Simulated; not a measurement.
```xyz
15
Lattice="3.9076 0.0000 0.0000 -1.9538 3.3841 0.0000 0.0000 0.0000 48.0011" Properties=species:S:1:pos:R:3 pbc="T T T"
Ca     0.0000     0.0000     0.0020
Ca     0.0000     4.5121     3.2037
Ca     0.0000     2.2560     6.3966
Ca     0.0000     0.0000     9.5982
Ca     0.0000     2.2560    12.8003
Ca     0.0000     4.5121    16.0024
Ca     0.0000     2.2560    19.2040
Ca     0.0000     0.0000    22.3969
Ca     0.0000     4.5121    25.5986
Ca     0.0000     0.0000    28.8006
Ca     0.0000     2.2560    32.0027
Ca     0.0000     0.0000    35.2044
Ca     0.0000     4.5121    38.3973
Ca     0.0000     2.2560    41.5989
Ca     0.0000     4.5121    44.8010
```

Level of theory: PBE (plane waves to 420 eV, PAW). No spin–orbit coupling. Its k-point mesh 27×27×3, Fermi–Dirac width 0.1 eV.

Problem. Which polytype is this, and how does it compare with the cubic form?

Solution. Ca 15R (hcchc), stacking ACBABCBACABACBC, hexagonality 40 %, space group R-3m (a stacking that need not occur in nature); +3 meV/atom against 3C, layer spacing over a = 0.8189 (ideal 0.8165).
